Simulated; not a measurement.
Start from Pt in the fcc (Cu type) structure (space group Fm-3m, No. 225; a = 3.972 Å; relaxed with 0.1 eV smearing). Axes: x, y, z lie along the cube axes.

The values are results of Kohn–Sham DFT with the PBE functional, run with PAW and 420 eV plane waves, no SOC, earlier PAW set, not measurements.

Modification: biaxial strain +4.86 %, plane normal [111], relaxed out of plane (Cartesian); in-plane vectors clamped, the third vector and the atoms free.

Task: Predict the new out-of-plane strain and in-plane stress.

Result: The out-of-plane strain is -4.98 %; the mean in-plane stress (compression positive) amounts to -11.3 GPa.

Stability against distortions was not tested. The final runs are not spin-polarised. Pt lies near a magnetic instability that expansion can trigger; it was not tested.
